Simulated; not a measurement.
The parent structure is La in the diamond structure (space group Fd-3m, No. 227; a = 6.5687 Å; a hypothetical phase, not in the database extracts checked; relaxed with 0.1 eV smearing). Axes: x, y, z lie along the cube axes.

Computed with PBEsol (plane waves to 420 eV, PAW, spin-orbit coupling left out).

For the base:

```
Item               Result
---------------  --------
Volume per atom  35.43 Å³
Band gap             zero
```

The change: biaxial strain +0.14 %, plane normal [001], relaxed out of plane (Cartesian); in-plane vectors clamped, the third vector and the atoms free.

Question: Predict the new energy relative to the base.

Answer: The energy hardly moves.

Question: What happens to the in-plane stress?

Answer: The mean in-plane stress (compression positive) comes out as 0.0 GPa.

Question: What happens to the volume per atom?

Answer: The volume per atom hardly moves (35.42 Å³ against 35.43 Å³ for the base).

Question: What does the calculation give for the band gap after the change?

Answer: The band gap remains zero.

Stability against distortions was not tested.

The program is a code for electronic structure.
